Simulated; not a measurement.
Input and output of a self-consistent single point for AuAl2 (I4mm, 3 atoms in the cell) (unnamed code).

Computed with PBE, norm-conserving files (source: dft) (plane waves; the unnamed code).

The change in words: lattice scaled by 0.98; basis.ecutwfc: 420 eV → 880 eV; hamiltonian.pseudopotentials: {kind: paw} (the program's default PAW files) → {kind: nc, source: dft}. Reference geometry:
```yaml
crystal:
  lattice:
    - [0.00000, 3.01500, 3.01500]
    - [3.01500, 0.00000, 3.01500]
    - [3.01500, 3.01500, 0.00000]
  atoms:
    - { symbol: Al, position: [0.25000, 0.25000, 0.25000] }
    - { symbol: Al, position: [0.75000, 0.75000, 0.75000] }
    - { symbol: Au, position: [0.00829, 0.00829, 0.99171] }
```

Reference input (self-consistent single point, DFT, PBE, plane waves, default PAW files): basis.ecutwfc = 420 eV; kpoints.mp_grid.grid = 10 10 10; hamiltonian.xc = pbe; hamiltonian.pseudopotentials = {kind: paw} (the program's default PAW files); scf.occupations.method = fermi_dirac; scf.occupations.width = 0.1 eV. This run's input differs from it in these lines:

Unnamed-code input:
```diff
@@ -2,5 +2,5 @@
   lattice:
-    - [0.000000, 3.015000, 3.015000]
-    - [3.015000, 0.000000, 3.015000]
-    - [3.015000, 3.015000, 0.000000]
+    - [0.000000, 2.954700, 2.954700]
+    - [2.954700, 0.000000, 2.954700]
+    - [2.954700, 2.954700, 0.000000]
   atoms:
@@ -10,3 +10,3 @@
 basis:
-  ecutwfc: 420.0
+  ecutwfc: 880.0
 kpoints:
@@ -15,3 +15,3 @@
   xc: pbe
-  pseudopotentials: { kind: paw }
+  pseudopotentials: { kind: nc, source: dft }
 scf:
```

Output, abridged:

```
SCF iter   1: F=—  HF=-4366.079382 eV  |F-HF|=—  |Δ(HF+E_count)|=         —  Δρ=1.35e-1  dr2=1.19e1  ethr=3.10e-3  ⟨swp⟩=6.9  Hψ=10519  notcnv=0
all-band conjugate gradients solve this SCF's bands
preconditioner: auto → Kerker (q_TF=auto, 2.418 Å⁻¹)
SCF iter   2: F=—  HF=-4363.438332 eV  |F-HF|=—  |Δ(HF+E_count)|=    2.64e0  Δρ=3.02e-2  dr2=2.99e-1  ethr=3.10e-3  ⟨swp⟩=4.5  Hψ=5833  notcnv=0
   [... lines left out ...]
SCF iter   5: F=—  HF=-4363.391120 eV  |F-HF|=—  |Δ(HF+E_count)|=   1.41e-4  Δρ=3.57e-4  dr2=7.77e-5  ethr=5.79e-6  ⟨swp⟩=2.0  Hψ=2523  notcnv=0  defer=1
SCF iter   6: F=—  HF=-4363.391263 eV  |F-HF|=—  |Δ(HF+E_count)|=   1.42e-4  Δρ=1.24e-4  dr2=1.50e-5  ethr=3.11e-7  ⟨swp⟩=2.1  Hψ=2479  notcnv=0  defer=1
SCF iter   7: F=—  HF=-4363.391271 eV  |F-HF|=—  |Δ(HF+E_count)|=   8.23e-6  Δρ=2.85e-5  dr2=4.56e-7  ethr=5.99e-8  ⟨swp⟩=2.0  Hψ=2570  notcnv=0  defer=1
SCF iter   8: F=-4363.391271 eV  HF=-4363.391271 eV  |F-HF|=7.39e-10  |Δ(HF+E_count)|=   1.59e-8  Δρ=2.86e-6  dr2=1.90e-9  ethr=4.00e-10  ⟨swp⟩=9.7  Hψ=11469  notcnv=0
SCF 1 converged in 8 iterations: F = -4363.391271 eV  dr2 = 1.90e-9
Free energy (F): -4363.391271 eV
Internal energy: -4363.363788 eV  (E = F + TS)
E sigma→0 (E₀):  -4363.377529 eV
Entropy (-TS):   -0.027483 eV (-9.161 meV/atom)
Fermi energy:    11.980951 eV
--- Forces (eV/Å), atoms counted from 1 ---
  atom   1  Al    -0.00000000    -0.00000000     0.24895168
  atom   2  Al     0.00000000     0.00000000     0.24895168
  atom   3  Au     0.00000000     0.00000000    -0.49789265
--- Stress (GPa, compression-positive) ---
        9.857849       0.000000       0.000000
        0.000000       9.857849       0.000000
        0.000000       0.000000       9.726313
  P = ⅓ Tr σ = 9.8140 GPa (98.140 kbar)
  The stress holds the Pulay correction. Without it, at fixed plane waves, as pw.x and ABINIT print it: P = 9.0412 GPa
```

The run converged in 8 iterations. Against the reference run the pressure goes from 1.82 to 9.81 GPa and the largest force goes from 0.396 to 0.498 eV/Å.

The starting cell has typed, rounded lattice constants, without a prior relaxation at this level. Its lattice was rescaled by up to half a per cent. One atom was moved a little off its site on purpose. For this run, on top of that: lattice scaled by 0.98. The unnamed code's pressure includes its estimate of the finite-basis (Pulay) stress. Without the estimate this run gives 9.04 GPa. The cutoff lies below the one recommended for these files.
